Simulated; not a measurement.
Starting structure for a constructed model of the (111)A surface of zinc-blende GaSb, Ga-terminated, 2x2 Al adatom at H3 (bottom of the slab: 3 H on 4 bottom sites).

```yaml
crystal:
  lattice:
    - [8.78596, 0.00000, 0.00000]
    - [-4.39298, 7.60887, 0.00000]
    - [0.00000, 0.00000, 30.50000]
  atoms:
    - { symbol: Sb, position: [0.00000, 0.00000, 0.32309] }
    - { symbol: Sb, position: [0.50000, 0.00000, 0.32309] }
    - { symbol: Sb, position: [0.00000, 0.50000, 0.32309] }
    - { symbol: Sb, position: [0.50000, 0.50000, 0.32309] }
    - { symbol: Ga, position: [0.33333, 0.16667, 0.35249] }
    - { symbol: Ga, position: [0.83333, 0.16667, 0.35249] }
    - { symbol: Ga, position: [0.33333, 0.66667, 0.35249] }
    - { symbol: Ga, position: [0.83333, 0.66667, 0.35249] }
    - { symbol: Sb, position: [0.33333, 0.16667, 0.44069] }
    - { symbol: Sb, position: [0.83333, 0.16667, 0.44069] }
    - { symbol: Sb, position: [0.33333, 0.66667, 0.44069] }
    - { symbol: Sb, position: [0.83333, 0.66667, 0.44069] }
    - { symbol: Ga, position: [0.16667, 0.33333, 0.47009] }
    - { symbol: Ga, position: [0.66667, 0.33333, 0.47009] }
    - { symbol: Ga, position: [0.16667, 0.83333, 0.47009] }
    - { symbol: Ga, position: [0.66667, 0.83333, 0.47009] }
    - { symbol: Sb, position: [0.16667, 0.33333, 0.55829] }
    - { symbol: Sb, position: [0.66667, 0.33333, 0.55829] }
    - { symbol: Sb, position: [0.16667, 0.83333, 0.55829] }
    - { symbol: Sb, position: [0.66667, 0.83333, 0.55829] }
    - { symbol: Ga, position: [0.00000, 0.00000, 0.58769] }
    - { symbol: Ga, position: [0.50000, 0.00000, 0.58769] }
    - { symbol: Ga, position: [0.00000, 0.50000, 0.58769] }
    - { symbol: Ga, position: [0.50000, 0.50000, 0.58769] }
    - { symbol: Sb, position: [0.00000, 0.00000, 0.67589] }
    - { symbol: Sb, position: [0.50000, 0.00000, 0.67589] }
    - { symbol: Sb, position: [0.00000, 0.50000, 0.67589] }
    - { symbol: Sb, position: [0.50000, 0.50000, 0.67589] }
    - { symbol: Ga, position: [0.33333, 0.16667, 0.70529] }
    - { symbol: Ga, position: [0.83333, 0.16667, 0.70529] }
    - { symbol: Ga, position: [0.33333, 0.66667, 0.70529] }
    - { symbol: Ga, position: [0.83333, 0.66667, 0.70529] }
    - { symbol: H, position: [0.00000, 0.00000, 0.26538] }
    - { symbol: H, position: [0.50000, 0.00000, 0.26538] }
    - { symbol: H, position: [0.00000, 0.50000, 0.26538] }
    - { symbol: Al, position: [0.16667, 0.33333, 0.73462] }
```

Method: PBE (plane waves to 420 eV, PAW).

Set-up: 36 atoms, 14.3 Å thick at the start with caps and adatoms; mesh 3x3x1; 0.025 eV smearing; dipole correction on; 8 atoms held, the rest relaxed; held to the start's symmetry, so lower structures may exist; no spin (no spin-polarised run to compare, though such a face may carry moments), no spin-orbit, no U. Held atoms (counted from 1): 9, 10, 11, 12, 13, 14, 15, 16.

### Question
Which atoms move most when this structure relaxes, how far, and what energy is gained?

### Answer
the energy falls by 1.44 eV. In PBE it lies 0.01 eV a 1x1 cell over the lowest computed structure of the same composition (2x2 Al adatom at T4). Moves over a fifth of the largest (Å, atoms counted from 1):

```
atom     Δx     Δy     Δz
----  -----  -----  -----
Ga32   0.01   0.00  -0.68
Al36   0.00   0.00   0.56
Sb26   0.01   0.00   0.42
Sb4    0.00   0.00  -0.40
Ga29  -0.09   0.07   0.32
Ga30   0.11   0.06   0.32
Ga31   0.01  -0.12   0.32
Ga22   0.01   0.00   0.28
H34    0.02   0.01   0.24
H33   -0.02   0.01   0.23
H35   -0.01  -0.02   0.23
Sb2   -0.04  -0.02   0.19
Ga5    0.00   0.20   0.00
Ga7    0.17  -0.10   0.00
Ga8   -0.17  -0.10  -0.01
Sb1    0.03  -0.02   0.19
Sb3    0.00   0.04   0.19
```

Path of the relaxation:

```
step  E − E_final (eV)
----  ----------------
1                1.437
2                0.720
3                0.327
4                0.107
5                0.009
6                0.000
7                0.000
```
